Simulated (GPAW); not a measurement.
A relaxation of the atoms of antifluorite Li2O (Fm-3m, lowered to I4mm at the start by a shifted O atom; 3 atoms in the cell, which is held fixed) with GPAW.

Computed with LDA (Perdew-Wang 92), GPAW PAW datasets LDA (gpaw-data 1.0.1) (plane waves; GPAW 25.7.0).

The change in words: one atom moved by 0.15 angstrom; convergence.density: default → 1e-05 e/electron; optimizer: default → BFGS; fmax: default → 0.05 eV/Å. Reference geometry:
```xyz
3
Lattice="0.0000 2.2984 2.2984 2.2984 0.0000 2.2984 2.2984 2.2984 0.0000" Properties=species:S:1:pos:R:3 pbc="T T T"
Li     1.1492     1.1492     1.1492
Li     3.4477     3.4477     3.4477
O      0.0000     0.0000     0.0000
```

Reference input (self-consistent single point, DFT LDA (Perdew-Wang 92), plane waves, GPAW PAW datasets LDA (gpaw-data 1.0.1)): mode = pw; ecut = 900 eV; xc = LDA; kpts = 7 7 7; mesh shift (steps) = 0 0 0; occupations.name = fermi-dirac; occupations.width = 0.02 eV; nbands = -8; convergence.forces = 0.001 eV/Å; convergence.bands = -6; symmetry.symmorphic = false; symmetry.tolerance = 0.0005. This run's input differs from it in these lines:

```diff
@@ -1,2 +1,3 @@
 from ase import Atoms
+from ase.optimize import BFGS
 from ase.units import GPa
@@ -10,3 +11,3 @@
                                 [0.750000, 0.750000, 0.750000],
-                                [0.000000, 0.000000, 0.000000]],
+                                [0.032631, 0.032631, -0.032631]],
               pbc=True)
@@ -18,3 +19,3 @@
             nbands=-8,
-            convergence={'forces': 0.001, 'bands': -6},
+            convergence={'forces': 0.001, 'density': 1e-05, 'bands': -6},
             symmetry={'symmorphic': False, 'tolerance': 0.0005},
@@ -24,2 +25,8 @@
 atoms.calc = calc
+
+opt = BFGS(atoms, logfile='-')
+converged = opt.run(fmax=0.05, steps=40)
+print('Relaxation converged:', converged)
+print('Cell:', atoms.cell.cellpar().round(4))
+print(atoms.get_scaled_positions().round(5))
```

Output, abridged:

```
     iter     time        total  log10-change:
                         energy   eigst   dens  force
iter:   1 --:--:--   -16.456660   +0.67
iter:   2 --:--:--   -16.246751   -1.78  -0.79
iter:   3 --:--:--   -15.773426   -1.75  -0.84
iter:   4 --:--:--   -15.707942   -2.29  -1.04
iter:   5 --:--:--   -15.695088   -2.38  -1.33
iter:   6 --:--:--   -15.695913   -3.67  -2.12
iter:   7 --:--:--   -15.695340c  -4.23  -2.22
iter:   8 --:--:--   -15.695033c  -4.07  -2.48
iter:   9 --:--:--   -15.694971c  -4.25  -2.94
iter:  10 --:--:--   -15.694922c  -5.12  -3.08
iter:  11 --:--:--   -15.694922c  -7.52c -4.54
iter:  12 --:--:--   -15.694922c  -7.54c -4.50
iter:  13 --:--:--   -15.694922c  -7.83c -4.31
iter:  14 --:--:--   -15.694922c  -8.90c -4.84
iter:  15 --:--:--   -15.694922c -10.02c -5.11c
iter:  16 --:--:--   -15.694922c  -9.62c -5.31c -4.26c
Converged after 16 iterations.

Dipole moment: (0.000000, 0.000000, -3.363236) |e|*Ang

Energy contributions relative to reference atoms: (reference = -2427.125660)

Kinetic:        +18.383885
Potential:      -16.573199
External:        +0.000000
XC:             -17.719309
Entropy (-ST):   -0.000000
Local:           +0.213702
SIC:             +0.000000
--------------------------
Free energy:    -15.694922
Extrapolated:   -15.694922

Showing only first 2 kpts
 Kpt  Band  Eigenvalues  Occupancy
  0     2      1.00020    2.00000
  0     3      1.08663    2.00000
  0     4      6.35164    0.00000
  0     5     12.75975    0.00000

  1     2      0.71397    2.00000
  1     3      0.83291    2.00000
  1     4      6.88867    0.00000
  1     5     12.57461    0.00000

Fermi level: 2.44806

Gap: 4.936 eV
Transition (v -> c):
   [... lines left out ...]
Direct gap: 5.265 eV
Atomic positions and initial magnetic moments
Free energy:    -15.708737
Fermi level: 2.44806
Gap: 4.950 eV
Direct gap: 5.278 eV
Atomic positions and initial magnetic moments
Free energy:    -15.757219
Fermi level: 2.44806
Gap: 5.002 eV
   [... lines left out ...]

BFGS:    2 --:--:--      -15.757219        0.007061
Relaxation converged: True
Cell: [ 3.2505  3.2505  3.2505 60.     60.     60.    ]
[[0.26097 0.26097 0.23903]
 [0.76097 0.76097 0.73903]
 [0.01069 0.01069 0.98931]]
Energy (eV): -15.757219
Stress tensor:
     0.013386     0.000000    -0.000000
     0.000000     0.013386     0.000000
    -0.000000     0.000000     0.013386
Stress (GPa, Voigt): [ 2.1447  2.1447  2.1447  0.     -0.      0.    ]
```

The run converged. GPAW prints stress with tension positive. 

Summary of the result:
* **Free energy E − TS (from the program's reference atoms)**: -15.7572 eV
* **Top of the valence band (on the code's own zero)**: 1.06 eV
* **Gap on the k-point mesh**: 5.00 eV
* **Largest force (vector length)**: 0.007 eV/Å
* **Relaxation steps**: 2

The starting cell has typed, rounded lattice constants, without a prior relaxation at this level. Its lattice was rescaled by up to half a per cent. For this run, on top of that: one atom moved by 0.15 angstrom. The relaxation brings the O atom back to its antifluorite site relative to the Li atoms, within the force threshold; the whole crystal ends slightly shifted along z.

Cost on one core of a shared machine: roughly 60 s.
